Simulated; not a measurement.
Input:

```
CELL_PARAMETERS angstrom
      4.66222     0.00000     0.00000
      0.00000     4.66222     0.00000
      2.33111    -2.33111     3.24773
ATOMIC_POSITIONS crystal
  Na 0.00000 0.00000 0.00000
  I  0.50000 0.50000 0.00000
```

No spin polarisation.

The values are results of PBE (plane waves to 420 eV, PAW, no spin-orbit coupling), not measurements. k-mesh 9×9×9 (Γ-centred); smearing 0.05 eV (Fermi–Dirac).

**Question.** Estimate the gap character.

**Answer.** Direct at Γ.

**Question.** What is the computed band gap?

**Answer.** 3.53 eV.

**Question.** Estimate the pressure (mean of the normal stresses, compression positive).

**Answer.** -0.20 GPa.

**Question.** What is the computed valence-band top at Γ (three highest levels, from the VBM)?

**Answer.** 0.00, 0.00, -0.02 eV.

With I present, leaving out spin-orbit coupling can change the band edges. The cells carry an imposed strain or load. Whether these cells are dynamically stable was not tested. The cell was made from NaI in the rock salt structure (space group Fm-3m, No. 225) by this change: biaxial strain +1.00 %, plane normal [001], relaxed out of plane.

The program is a quantum-chemistry and plane-wave code.
